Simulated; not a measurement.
Input and output of a self-consistent single point for a (111) slab of Na2Te (cut from a parent of space group no. 225; 6 atoms in the cell).

Computed with LDA (PW92), default PAW files made with PBE (plane waves).

The change in words: vacuum of 8 angstrom (first run: 14 Å); efield.axis: default → 3; efield.dipole_correction: default → true. Reference geometry:
```
Na2Te
1.0
    5.15322     0.00000     0.00000
    2.57661     4.46282     0.00000
    0.00000     0.00000    20.31140
Na Te
4 2
Direct
  0.00000   0.00000   0.34463
  0.66667   0.66667   0.44821
  0.33333   0.33333   0.55179
  0.00000   0.00000   0.65537
  0.33333   0.33333   0.39642
  0.66667   0.66667   0.60358
```

Reference input (self-consistent single point, DFT, LDA (PW92), plane waves, default PAW files made with PBE): basis.ecutwfc = 420 eV; kpoints.mp_grid.grid = 5 5 1; hamiltonian.xc = lda; hamiltonian.pseudopotentials = {kind: paw} (the program's default PAW files); scf.occupations.method = fermi_dirac; scf.occupations.width = 0.02 eV. This run's input differs from it in these lines:

Input:
```diff
@@ -4,10 +4,10 @@
     - [2.576612, 4.462822, 0.000000]
-    - [0.000000, 0.000000, 20.311402]
+    - [0.000000, 0.000000, 14.311403]
   atoms:
-    - { symbol: Na, position: [0.000000, 0.000000, 0.344634] }
-    - { symbol: Na, position: [0.666667, 0.666667, 0.448211] }
-    - { symbol: Na, position: [0.333333, 0.333333, 0.551789] }
-    - { symbol: Na, position: [0.000000, 0.000000, 0.655366] }
-    - { symbol: Te, position: [0.333333, 0.333333, 0.396423] }
-    - { symbol: Te, position: [0.666667, 0.666667, 0.603577] }
+    - { symbol: Na, position: [0.000000, 0.000000, 0.279497] }
+    - { symbol: Na, position: [0.666667, 0.666667, 0.426499] }
+    - { symbol: Na, position: [0.333333, 0.333333, 0.573501] }
+    - { symbol: Na, position: [0.000000, 0.000000, 0.720503] }
+    - { symbol: Te, position: [0.333333, 0.333333, 0.352999] }
+    - { symbol: Te, position: [0.666667, 0.666667, 0.647001] }
 basis:
@@ -19,2 +19,5 @@
   pseudopotentials: { kind: paw }
+efield:
+  axis: 3
+  dipole_correction: true
 scf:
@@ -24,3 +27,2 @@
   eigenvalues: true
-  stress: true
```

The program printed (abridged):

```
SCF iter   1: F=—  HF=-19525.591110 eV  |F-HF|=—  |Δ(HF+E_count)|=         —  Δρ=4.34e-3  dr2=2.91e-2  ethr=1.77e-3  p=0.000 e·Å  D=3.02e-14 V/Å  ΔV_dip=-0.00 eV  dr2_dipole=2.20e-8  V_vac-E_F(+/−)=3.04/3.05 eV  ⟨swp⟩=9.6  Hψ=875  notcnv=0
all-band conjugate gradients solve this SCF's bands
efield: sawtooth ramp at fractional position 0.9500 (placed from the atoms, in the widest stretch of the axis that holds none …
   [... lines left out ...]
WARN: efield: at this solve's end the planar-averaged density reaches 6.68e-4 e/Å³ inside the ramp window [0.8801, 0.1199] (bound 1e-5 e/Å³) …
SCF 1 converged in 7 iterations: F = -19525.576428 eV  dr2 = 1.86e-8
Free energy (F): -19525.576428 eV
Internal energy: -19525.576428 eV  (E = F + TS)
E sigma→0 (E₀):  -19525.576428 eV
Fermi energy:    0.826406 eV
Dipole field:    D = 0.000051 V/Å  (p = 0.000093 e·Å, saw-weighted, corrected)
Work function:   Φ+ = withheld (plateau slope 6.0e-2 eV/Å)   Φ− = withheld (plateau slope 4.5e-2 eV/Å)
Levels:          The Fermi level and band energies are counted from a zero that moves with the ramp; work functions are not
Vacuum region:   at the solve's end the planar-averaged density reaches 6.68e-4 e/Å³ inside the ramp window [0.8801, 0.1199] (bound 1e-5 e/Å³)
--- Forces (eV/Å), atoms counted from 1 ---
  atom   1  Na     0.00000000     0.00000000     0.29662801
  atom   2  Na    -0.00000000     0.00000000     0.03622945
  atom   3  Na     0.00000000     0.00000000    -0.03618552
  atom   4  Na    -0.00000000     0.00000000    -0.29662907
  atom   5  Te    -0.00000000     0.00000000    -0.12968401
  atom   6  Te     0.00000000    -0.00000000     0.12957976
```

The run converged in 7 iterations. Against the reference run the free energy is nearly the same (within 1 meV/atom), the largest force moves little (0.296 to 0.297 eV/Å) and the gap on the mesh goes from 1.896 to 1.832 eV.

The starting cell comes from a database of computed structures (which also holds hypothetical and non-ambient phases and stackings), without a prior relaxation at this level. The slab is cut from that crystal, and its faces are unrelaxed. Its lattice was rescaled by up to half a per cent. Spin-orbit coupling is off. Spin polarisation is off, though cut faces can carry moments; a gap of a slab can lie between surface states.
